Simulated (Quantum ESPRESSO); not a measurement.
Several settings converged on CsO2 (I4mm, 3 atoms in the cell)

```yaml
crystal:
  lattice:
    - [2.18931, -2.18931, 3.63781]
    - [2.18931, 2.18931, 3.63781]
    - [-2.18931, -2.18931, 3.63781]
  atoms:
    - { symbol: Cs, position: [0.00000, 0.00687, 0.00687] }
    - { symbol: O, position: [0.00000, 0.59234, 0.59234] }
    - { symbol: O, position: [0.00000, 0.40766, 0.40766] }
```

Base method: PBEsol, GBRV 1.5 ultrasoft (PBESOL) pseudopotentials (plane waves; Quantum ESPRESSO), without spin polarisation. Each superoxide ion has an unpaired electron, so the true ground state is magnetic; the ladders here hold for the non-magnetic state only.

Base settings: ecutwfc = 40 Ry; ecutrho = 200 Ry; occupations = smearing; smearing = fermi-dirac; degauss = 0.0073499 Ry; potentials = {Cs: cs_pbesol_v1.uspp.F.UPF, O: o_pbesol_v1.2.uspp.F.UPF}; K_POINTS = automatic 5 5 5 0 0 0; conv_thr = 1e-10 Ry; mixing_beta = 0.7.

The count of work is k-points × plane waves × bands × iterations; it is no time. Core times come from one kind of shared machine, to one figure; runs under 30 s give none.

**The k-point mesh**

The second cell is the first with its lattice scaled by 0.98.

Only quantities that move along the ladder and can be compared are tabulated.

| K_POINTS | free energy less the last step's (meV/atom) | energy of the compressed cell less the first (meV/atom) | pressure (GPa) | largest difference of a force vector from the last step's (eV/Å) | count of work / last | core time / last (rough) |
|---|---|---|---|---|---|---|
| automatic 2 2 2 0 0 0 | -2.80 | 2.40 | -0.90 | 0.031 | 0.014 | – |
| automatic 4 4 4 0 0 0 | -0.44 | 0.48 | -1.08 | 0.002 | 0.045 | – |
| automatic 5 5 5 0 0 0 | 0.05 | 0.71 | -1.06 | 0.001 | 0.062 | – |
| automatic 7 7 7 0 0 0 | 0.00 | 0.66 | -1.06 | 0.000 | 0.14 | – |
| automatic 9 9 9 0 0 0 | 0.00 | 0.65 | -1.06 | 0.000 | 0.26 | 0.2 |
| automatic 11 11 11 0 0 0 | 0.00 | 0.66 | -1.06 | 0.000 | 0.44 | 0.6 |
| automatic 15 15 15 0 0 0 | 0.00 | 0.65 | -1.06 | 0.000 | 1.0 | 1 |

Coarsest K_POINTS that holds the forces within 0.005 eV/Å of the last step, with all finer ones: automatic 4 4 4 0 0 0, at 0.045 of the last step's count of work; the step before is off by 0.031 eV/Å.

Coarsest K_POINTS that holds the energy of the compressed cell less the first within 1 meV/atom of the last step, with all finer ones: automatic 4 4 4 0 0 0, at 0.045 of the last step's count of work; the step before is off by 1.7 meV/atom.

Coarsest K_POINTS that holds the free energy within 2 meV/atom of the last step, with all finer ones: automatic 4 4 4 0 0 0, at 0.045 of the last step's count of work; the step before is off by 2.8 meV/atom.

**The width of Fermi-Dirac smearing**

In this ladder: K_POINTS = automatic 8 8 8 0 0 0.

Narrow widths need finer meshes than wide ones, so the last steps can hold mesh noise.

Only quantities that move along the ladder and can be compared are tabulated; pressure and forces are left out, as mesh noise rules them at narrow widths.

```tsv
degauss	free energy less the last step's (meV/atom)	energy extrapolated to zero width less the last step's (meV/atom)
0.073499 Ry	-676.01	-249.81
0.036749 Ry	-278.63	-123.85
0.02205 Ry	-133.63	-56.06
0.0073499 Ry	0.00	0.00
```

Widest degauss that holds the free energy within 5 meV/atom: not settled: the last two steps still differ by 130 meV/atom, over half the tolerance, so the ladder does not show it.

Widest degauss that holds the energy extrapolated to zero width within 2 meV/atom: not settled: the last two steps still differ by 56 meV/atom, over half the tolerance, so the ladder does not show it.

**The width of cold smearing**

In this ladder: smearing = marzari-vanderbilt; K_POINTS = automatic 8 8 8 0 0 0.

Narrow widths need finer meshes than wide ones, so the last steps can hold mesh noise.

Only quantities that move along the ladder and can be compared are tabulated; pressure and forces are left out, as mesh noise rules them at narrow widths.

```csv
degauss,free energy less the last step's (meV/atom)
0.073499 Ry,-66.64
0.036749 Ry,-21.04
0.02205 Ry,-8.08
0.0073499 Ry,0.00
```

Widest degauss that holds the free energy within 5 meV/atom: not settled: the last two steps still differ by 8.1 meV/atom, over half the tolerance, so the ladder does not show it.

On the base run: the starting cell comes from a database of computed structures (which also holds hypothetical and non-ambient phases and stackings), without a prior relaxation at this level. Its lattice was rescaled by up to half a per cent. One atom (Cs) was moved a little off its site on purpose, which lowers the symmetry from I4/mmm to I4mm.

Left out of this page: 3 runs of the series outside the window shown, repeating another row's setting, or not comparable.
